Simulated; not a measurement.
Take Re in the hcp (Mg type) structure (space group P6_3/mmc, No. 194; a = 2.7764 Å, c = 4.4809 Å; relaxed with 0.1 eV smearing) as the base. Axes: x lies along a and z along c of the hexagonal cell.

Method: Kohn–Sham DFT with the PBE functional, run with PAW and 420 eV plane waves, no spin-orbit coupling.

Strains are applied to the cell and any free atomic positions relax.

One change was made to it. Results:

The shortest interatomic distance falls by 0.044 Å to 2.711 Å; the energy rises by 12 meV/atom; the band gap stays zero; the pressure (mean of the normal stresses, compression positive) goes from zero to 0.4 GPa.

Task: Which change produced these results?
A. tensor shear ε_xz = +1.71 %
B. tensor shear ε_xz = +0.29 %
C. tensor shear ε_xz = +2.00 %
D. tensor shear ε_xz = +1.43 %

Result: C, tensor shear ε_xz = +2.00 %. For comparison, the energy relative to the base in the other runs: tensor shear ε_xz = +1.43 % gives +6.1 meV/atom; tensor shear ε_xz = +0.29 % gives +0.2 meV/atom; tensor shear ε_xz = +1.71 % gives +8.7 meV/atom.

Whether these cells are dynamically stable was not tested. All final runs are without spin polarisation.
